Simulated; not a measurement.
The reference is ZnSe in the zinc blende structure (space group F-43m, No. 216; a = 5.733 Å). Axes: x, y, z lie along the cube axes.

Level of theory: PBE (PAW; 420 eV plane waves; without spin-orbit coupling).

For the base:

The valley order comes out as Γ 1.15 eV; L along ⟨111⟩ 2.49 eV and the valence-band top at Γ comes out as 0.00, 0.00, 0.00 eV.

It is then changed as follows: strain tensor (xx, yy, zz, yz, xz, xy) = (−1.71, −1.41, +0.74, +0.75, +0.28, +1.16) %, atoms relaxed at fixed cell.

### Question
Estimate the effect on the stress, valley order and valence-band top at Γ.

### Answer
The stress (xx, yy, zz, yz, xz, xy; compression positive) comes out as (1.76, 1.67, 0.88, -0.56, -0.22, -0.91) GPa; the valley order (the lowest conduction-band minima on the path, energy above the VBM, named in the base's zone) goes from Γ 1.15 eV; L along ⟨111⟩ 2.49 eV to Γ 1.13 eV; L along [1-11] 2.30 eV; L along [1-1-1] 2.37 eV; L along [11-1] 2.42 eV; the valence-band top at Γ (three highest levels, from the VBM) becomes 0.00, -0.11, -0.20 eV (base: 0.00, 0.00, 0.00 eV).

The levels and masses belong to the bands next to the band gap. Whether these cells are dynamically stable was not tested.
